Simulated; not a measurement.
**How far PBE-D3(BJ) and r2SCAN+rVV10 part for PbI2, biaxial strain +3.91 %, plane normal [001], relaxed out of plane**

Take PbI$_{2}$ in the CdI2 type structure (space group P-3m1, No. 164; a = 4.5590 Å, c = 6.9727 Å) as the base. Axes: x lies along a and z along c of the hexagonal cell.

(Cell as relaxed with PBE-D3(BJ).)

Levels (PAW): PBE-D3(BJ) (420 eV, no spin-orbit coupling); r2SCAN+rVV10 (500 eV, no spin-orbit coupling).

Each level relaxes its own structure.

```csv
base,PBE-D3(BJ),r2SCAN+rVV10
volume per atom,41.84 Å³,42.34 Å³
lattice parameter a,4.559 Å,4.560 Å
band gap,2.18 eV,2.58 eV
```

One thing is altered: tensile biaxial strain of 3.91 % in the plane normal to [001], as in epitaxy on a mismatched substrate; the out-of-plane cell vector and the atoms relax.

```tsv
quantity	PBE-D3(BJ)	r2SCAN+rVV10
out-of-plane strain	-4.09 %	___
hole mass	0.56 mₑ out of plane, 0.64 mₑ in plane (at H)	___
```

**Question.** What does r2SCAN+rVV10 give?

**Answer.** 
- out-of-plane strain, r2SCAN+rVV10: -3.89 %
- hole mass, r2SCAN+rVV10: 0.60 mₑ out of plane, 0.66 mₑ in plane (at H)

PBE-D3(BJ)'s out-of-plane strain lies 0.20 % below r2SCAN+rVV10's. Neither level is exact; r2SCAN+rVV10 is the comparison here, not a measurement.

With I and Pb present, leaving out spin-orbit coupling can change the band edges. Masses are band curvatures over ±0.01 Å⁻¹ around the edge. Whether these cells are dynamically stable was not tested.
